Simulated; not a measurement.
**BeS under a change: Li interstitial (started 2.09 Å from the nearest host atom), symmetric start**

Take a 54-atom supercell of BeS in the zinc blende structure (space group F-43m, No. 216; a = 4.838 Å) at its relaxed geometry as the base.

Perturbation: one Li atom is added in an open site, starting 2.09 Å from the nearest host atom, atoms relaxed at fixed cell.

Level of theory: DFT with PBEsol, PAW potentials and a 420 eV plane-wave cutoff, no spin-orbit coupling. Settings: 3×3×3 k-points, 0.01 eV Fermi–Dirac smearing.

| quantity | base | changed | shift |
|---|---|---|---|
| pressure | 0.0 GPa | 0.6 GPa | +0.6 GPa |
| gap of the supercell | 2.91 eV | zero | – |
| total moment of the cell | – | 0.0 μB | – |
| largest displacement of a host atom from its site in the perfect cell | – | 0.13 Å | – |
| final site of the added atom | – | tetrahedral site with 4 Be nearest; 6 S at 2.42 Å form the next shell | – |

The magnetic state is the one reached from the starting moments; the real material's order can differ, and small cells can't hold many antiferromagnetic ones. A case with no gap was solved on a k-mesh chosen for an insulator, which is coarse for it. The defect started on the symmetric site and kept its symmetry, so it may sit on a saddle. The defect cells are neutral and carry no finite-size correction. The large cells' gaps come from a few k-points of a folded zone and are upper bounds. Starting moments died away, wholly or in part, for Li interstitial (started 2.09 Å from the nearest host atom); another magnetic solution may exist. The defect cell is spin-polarised and ends with 0.0 μB.
